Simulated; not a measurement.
Take ZnSiP2 in the chalcopyrite structure (space group I-42d, No. 122; a = 5.419 Å, c = 10.539 Å) as the base. Axes: x, y, z lie along a, b, c of the conventional cell.

Modification: the cell is compressed by 0.64 % along x with no lateral relaxation, atoms relaxed at fixed cell.

Levels (PAW): PBE (420 eV, no spin-orbit coupling); r2SCAN (500 eV, scalar-relativistic without spin-orbit coupling).

The geometry is relaxed with PBE.

| Quantity | Result |
|---|---|
| PBE gap character | direct at Γ |
| PBE lowest conduction level above the VBM at special points | Γ 1.36 eV; X 1.53 eV; F₂ 1.65 eV; Σ₀ 1.65 eV |
| PBE pressure | 0.54 GPa |

With r2SCAN at the same geometry, the gap character stays direct at Γ; the lowest conduction level above the VBM at special points becomes Γ 1.61 eV; X 1.78 eV; F₂ 1.90 eV; Σ₀ 1.90 eV (PBE: Γ 1.36 eV; X 1.53 eV; F₂ 1.65 eV; Σ₀ 1.65 eV); the pressure decreases by 1.99 GPa (0.54 GPa → -1.45 GPa).

Single points use the geometry relaxed with PBE. Their cutoffs differ, which shifts pressures a little. The cells carry an imposed strain or load. Whether these cells are dynamically stable was not tested. Labels are those of the standard path for the cell's own space group.
